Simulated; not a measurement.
KZnF3 (cubic perovskite) at 300 K, 40 atoms, volume 14.34 Å³/atom; thermal frames from MD with PBE. The pressure at this volume was computed (plane waves, PAW, no spin polarisation or spin-orbit coupling; kinetic part included, and PBE's shift on a denser k-mesh applied to all levels; other levels by their shift from PBE on one or two frames; cutoff 500 eV for r2SCAN and 420 eV for the others, not checked against higher ones). Each level's own volume at zero pressure follows from V0 = V(1 + B'P/B)^(1/B') with B' = 4.5 and the measured B = 80 GPa (as listed in G Vaitheeswaran, V Kanchana, Xinxin Zhang et al., Journal of Physics Condensed Matter (2016), arXiv:1609.00541, Table II). Measured volume (room or unstated temperature): 13.34 Å³/atom (as listed in R. M. Dubrovin, A. C. Garcia-Castro, N. V. Siverin et al., Physical review. B./Physical review. B (2021), arXiv:2110.13026, Table I). Nuclei are classical, so zero-point expansion is missing. Unmarked implied volumes are good to about 1 % (a guess). Rows marked * are extrapolated over more than 4 % of the volume and are rough; ** marks a pressure beyond the formula's reach, where the true volume is smaller still or the estimate void. Behind a large miss may also stand another phase or state, or a fault of the measured row.

| level | P (GPa) | implied V0 (Å³/atom) | miss (%, to the nearest half) |
|---|---|---|---|
| PBE | 0.1 | 14.4 | +7.5 |
| r2SCAN | -4.1 | 13.5* | +1.5* |
| HSE06 | -2.3 | 13.9 | +4.5 |

Closest: r2SCAN. Misses under about 1 % mean little here.

The program is a quantum-chemistry and plane-wave code.
